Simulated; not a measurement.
**ZnSe with two functionals, holes 1.0×10^21 cm⁻³**

Consider ZnSe in the zinc blende structure (space group F-43m, No. 216; a = 5.733 Å).

(Cell as relaxed with PBE.)

Levels (PAW): PBE (420 eV, no SOC); r2SCAN (500 eV, scalar-relativistic without spin-orbit coupling).

Each level relaxes its own structure.

```json
[
 {"base": "volume per atom", "PBE": "23.55 Å³", "r2SCAN": "22.73 Å³"},
 {"base": "lattice parameter a", "PBE": "10.834 bohr", "r2SCAN": "10.706 bohr"},
 {"base": "band gap", "PBE": "1.15 eV", "r2SCAN": "1.87 eV"}
]
```

One thing is altered: hole doping at 1.0×10^21 cm⁻³ (0.0471 per primitive cell with PBE, 0.0455 with r2SCAN), with a uniform compensating background at fixed cell and a 300 K Fermi–Dirac width.

```tsv
quantity	PBE	r2SCAN
gap between the host's bands	1.18 eV	1.89 eV
gap character	direct at Γ	direct at Γ
Fermi level relative to the doped band's edge (positive inside the band; to 0.05 eV)	+0.15 eV	+0.20 eV
```

PBE's gap between the host's bands lies 0.71 eV below r2SCAN's; the Fermi level from band edge differs by no more than the precision; the two agree on the gap character. Neither level is exact; r2SCAN is the comparison here, not a measurement.

Charged cell with a jellium background: band edges are those of the host's band count, energies are not comparable with the neutral cell, and many-body gap narrowing is missing. No phonon test of stability was made.
